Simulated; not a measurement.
Substrate model: Si(100) 2x1 dimer surface, one row of 4 dimers, 5 layers, bottom layer H-capped and fixed, every top atom capped by H; cell 7.7 x 15.3 Å; two neighbouring H replaced by OH; about 5 Å thick over the host's atoms, 24 atoms held; the lower dihydride is canted and the layers over it are shifted sideways by a few tenths of an Å, alike in all states. These are PBE-D3(BJ) (plane waves to 420 eV, PAW) values and carry that method's errors. k mesh 2 x 1 x 1. The slab states were run without spin polarisation. No spin-orbit coupling. Results hold for this slab, coverage and mesh. No zero-point or entropy terms are included. Each state was relaxed from one prepared geometry.

End state of this step: H2O attacks the fragment of HfCl4 (twice exchanged) and HCl forms. Atoms near the product:

| atom | x (Å) | y (Å) | z (Å) |
|---|---|---|---|
| H(60) | 8.805 | 12.106 | 9.003 |
| H(61) | 4.621 | 12.110 | 9.004 |
| Hf(a0) | 6.708 | 8.120 | 10.063 |
| Cl(a2) | 6.684 | 6.014 | 11.089 |
| Cl(a3) | 6.821 | 12.608 | 11.105 |
| O(c0) | 6.717 | 9.528 | 11.438 |
| H(c1) | 6.848 | 11.289 | 11.188 |
| H(c2) | 6.250 | 9.556 | 12.286 |

### Question
What energy does it take to move HCl into the gas, one a cell, with the surface relaxed behind it, and what are its closest contacts before it leaves?

### Answer
0.29 eV. Its closest contacts to the rest of the cell: H(c1)...O(c0) 1.78 Å, H(c1)...H(c2) 2.14 Å, Cl(a3)...H(60) 2.93 Å.
